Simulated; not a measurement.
Start from Rh in the fcc (Cu type) structure (space group Fm-3m, No. 225).

```
Rh
1.0
    0.00000     1.91503     1.91503
    1.91503     0.00000     1.91503
    1.91503     1.91503     0.00000
Rh
1
Cartesian
  0.00000   0.00000   0.00000
```

Cartesian axes are those of the cell as printed.

Method: plane-wave PAW DFT at the PBE level (unnamed code 420 eV), no spin-orbit coupling.

Free-standing slabs (1 atom(s) a layer) normal to [111] with 15 Å of vacuum; in-plane cell held at bulk.

One change was made to it. Results:

The shortest interatomic distance falls by 0.0627 Å to 2.646 Å; the excess energy per area of both faces (slab less bulk energy over the cell's area: twice a surface energy) comes out as 4.07 J/m² (uncertain by up to 0.05 J/m²); the band gap remains zero.

Question: Which of these changes matches the shifts?
A. 5 layers
B. 6 layers
C. 2 layers

Answer: C, 2 layers. For comparison, the shortest interatomic distance in the other runs: 6 layers gives 2.675 Å; 5 layers gives 2.675 Å.

Slab and bulk use different k-meshes, which limits the precision of the excess energy. Whether these cells are dynamically stable was not tested. All final runs are without spin polarisation.
